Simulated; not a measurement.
## C, response to strain

Take C in the diamond structure (space group Fd-3m, No. 227) as the base.

```yaml
crystal:
  lattice:
    - [0.00000, 1.78581, 1.78581]
    - [1.78581, 0.00000, 1.78581]
    - [1.78581, 1.78581, 0.00000]
  atoms:
    - { symbol: C, position: [0.50000, 0.50000, 0.50000] }
    - { symbol: C, position: [0.75000, 0.75000, 0.75000] }
```

Cartesian axes are those of the cell as printed.

Strains are applied to the cell and any free atomic positions relax; under biaxial strain the out-of-plane vector relaxes too; under stress the whole cell relaxes.

Levels (PAW, earlier PAW set): PBE (420 eV, spin-orbit coupling left out); r2SCAN (500 eV, no SOC).

The base cell above is that of PBE; each level relaxes its own structures.

```csv
case,"band gap, PBE","band gap, r2SCAN"
"biaxial strain +2.93 %, plane normal [001], relaxed out of plane",3.15 eV,…
"biaxial strain −3.00 %, plane normal [110], relaxed out of plane",3.66 eV,3.88 eV
"biaxial strain +1.45 %, plane normal [110], relaxed out of plane",3.96 eV,4.18 eV
"biaxial strain +2.46 %, plane normal [110], relaxed out of plane",3.85 eV,…
"biaxial strain −0.55 %, plane normal [111], relaxed out of plane",4.15 eV,4.38 eV
"biaxial strain +1.13 %, plane normal [111], relaxed out of plane",4.07 eV,…
isotropic strain −5.36 %,4.51 eV,…
isotropic strain −1.70 %,4.25 eV,4.49 eV
isotropic strain +3.17 %,3.93 eV,…
tensor shear ε_yz = −3.57 %,3.28 eV,…
"uniaxial stress, 3 GPa tension along z",4.08 eV,4.32 eV
"strain tensor (xx, yy, zz, yz, xz, xy) = (−1.25, −2.10, −1.21, −0.75, +0.12, −1.59) %",3.95 eV,4.19 eV
```

**Question.** Complete the table.

**Answer.** 
- biaxial strain +2.93 %, plane normal [001], relaxed out of plane, band gap, r2SCAN: 3.34 eV
- biaxial strain +2.46 %, plane normal [110], relaxed out of plane, band gap, r2SCAN: 4.08 eV
- biaxial strain +1.13 %, plane normal [111], relaxed out of plane, band gap, r2SCAN: 4.30 eV
- isotropic strain −5.36 %, band gap, r2SCAN: 4.77 eV
- isotropic strain +3.17 %, band gap, r2SCAN: 4.15 eV
- tensor shear ε_yz = −3.57 %, band gap, r2SCAN: 3.52 eV

PBE lies below r2SCAN in every row, by roughly 0.2 eV to 0.3 eV. Near ties aside, they put the cases in the same order.

A biaxial case was relaxed in a doubled cell and then solved in the primitive one. Beyond what the load breaks, stability against distortions was not tested.
